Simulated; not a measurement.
SiC under load (space group I-4m2), r2SCAN with spin-orbit coupling, rigid bands. Condition of this run: biaxial stress xx = yy = -1 GPa (compression positive) (the target of the relaxation). Band gap 1.68 eV, N_c = 7.12e18 cm⁻³ and N_v = 8.03e19 cm⁻³ at 300 K, conductivity masses along x (a = (0.00, 2.18, 2.18) Å; b = (2.18, 0.00, 2.18) Å; c = (2.18, 2.18, 0.00) Å) of 0.263 mₑ (electrons) and 0.690 mₑ (holes). Take k_BT = 0.02585 eV.

Question: What thermal injection velocity √(2k_BT/πm) limits a ballistic channel along the direction named?

Answer: 1.05e7 cm/s for electrons and 6.48e6 cm/s for holes, a ratio of √(m_h/m_e) = 1.62, for dilute carriers.

Question: A film of it is 8 nm thick, with its normal along the direction named. Estimate the confinement energies in an infinite well.

Answer: ħ²π²/(2m t²) = 0.376 eV·nm²/(m/mₑ × t²) gives 22.3 meV for electrons and 8.52 meV for holes, so the gap would widen to about 1.71 eV. Finite barriers and nonparabolic bands lower this, and with several valleys or bands the heaviest mass along the normal sets the lowest level, not this average.

Question: Find the intrinsic carrier density and the intrinsic Fermi level.

Answer: n_i = √(N_c N_v) exp(−E_g/2k_BT) = 2.39e19 × exp(−32.49) = 1.9e5 cm⁻³. The level lies (k_BT/2) ln(N_v/N_c) = 31 meV from mid-gap (positive towards the conduction band). Each 0.1 eV added to the gap lowers n_i by a factor of 6.9.

Rigid bands with the computed gap; masses take one relaxation time for all states.
